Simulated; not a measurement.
## Si (diamond structure), cut as [110] wire, round, 2.91 nm across, 4 periods a cell, H-ended

Calculation: PBE, support functions at accuracy medium on the grid of 420 eV (PAW).

Basis: localised support functions (accuracy medium) on a full density matrix. k-points: zone centre alone; occupations: fixed; spin polarisation not allowed. Spin-orbit coupling is left out.

 The period along the axis is held at the bulk value.

Levels round the gap, from the highest filled one. The participation number counts the atoms that a level spreads over, the last column its weight on the ending and the atoms that carry it.

| level | E (eV) | participation number | weight |
|---|---|---|---|
| filled, level 1061 | -0.33 | 180 | 0.10 |
| filled, level 1062 | -0.27 | 349 | 0.11 |
| filled, level 1063 | -0.23 | 301 | 0.21 |
| filled, level 1064 | -0.21 | 302 | 0.08 |
| filled, level 1065 | -0.14 | 333 | 0.07 |
| filled, level 1066 | -0.10 | 302 | 0.18 |
| filled, level 1067 | -0.04 | 305 | 0.14 |
| filled, level 1068 | 0.00 | 301 | 0.06 |
| empty, level 1069 | 0.91 | 260 | 0.04 |
| empty, level 1070 | 0.93 | 342 | 0.07 |
| empty, level 1071 | 1.02 | 221 | 0.13 |
| empty, level 1072 | 1.06 | 251 | 0.08 |
| empty, level 1073 | 1.13 | 282 | 0.17 |
| empty, level 1074 | 1.15 | 333 | 0.07 |
| empty, level 1075 | 1.15 | 287 | 0.06 |
| empty, level 1076 | 1.15 | 324 | 0.07 |
